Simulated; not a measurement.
FeB (Cmcm, No. 63; start mp-1007881; another space group than a measured phase of this formula) was calculated with PBEsol (plane waves, PAW).

Run with plane-wave cutoff 500 eV, 14×14×14 k mesh, Fermi–Dirac smearing 0.05 eV, spin-polarised start, scalar-relativistic PAW data made under PBE.

Cell (relaxed at this level):

```cif
data_B2Fe2
_chemical_formula_sum 'Fe2 B2'
_space_group_name_H-M_alt 'P 1'
_space_group_IT_number 1
_cell_length_a 3.95445
_cell_length_b 3.95445
_cell_length_c 2.95433
_cell_angle_alpha 90.000
_cell_angle_beta 90.000
_cell_angle_gamma 138.030
loop_
_space_group_symop_operation_xyz
  'x, y, z'
loop_
_atom_site_label
_atom_site_type_symbol
_atom_site_fract_x
_atom_site_fract_y
_atom_site_fract_z
_atom_site_occupancy
Fe1 Fe 0.85915 0.14085 0.75000 1
Fe2 Fe 0.14085 0.85915 0.25000 1
B1 B 0.57168 0.42832 0.75000 1
B2 B 0.42832 0.57168 0.25000 1
```

What does this level give for the magnetic moment (largest site, within a sphere)?


- magnetic moment (largest site, within a sphere) = 1.13 μB

The run finds no gap.

Note: the magnetic order was assumed, not searched for or taken from measurement; the relaxation could not lower the start's symmetry, so the cell can be a saddle point above a distorted one.

Moments are spin moments.

Computed values are for the static lattice.

A start named mp-… is a Materials Project structure, which can be a computed phase never made.
